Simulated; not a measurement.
**CsCl-type TlI (high-temperature phase)**

Level of theory: r²SCANh (plane waves, PAW).

Run with plane-wave cutoff 520 eV, 6×6×6 k mesh, Fermi–Dirac smearing 0.01 eV, scalar-relativistic PAW data made under PBE.

Cell (relaxed at this level):

```yaml
crystal:
  lattice:
    - [4.24530, 0.00000, 0.00000]
    - [0.00000, 4.24530, 0.00000]
    - [0.00000, 0.00000, 4.24530]
  atoms:
    - { symbol: Tl, position: [0.00000, 0.00000, 0.00000] }
    - { symbol: I, position: [0.50000, 0.50000, 0.50000] }
```

```json
{
  "bulk_modulus": "19.9 GPa",
  "band_gap": "2.55 eV (on the SCF k mesh)",
  "smallest_direct_gap_on_the_k_points_sampled": "2.92 eV",
  "Γ–Γ gap": "7.84 eV",
  "pressure derivative B′ of the bulk modulus": "5.1"
}
```

Spin–orbit coupling is not included; with these elements it can move the gap by several tenths of an eV or more.

Static lattice: no zero-point or thermal effects.

The result took very roughly 20 core-minutes.

The program is a first-principles code.
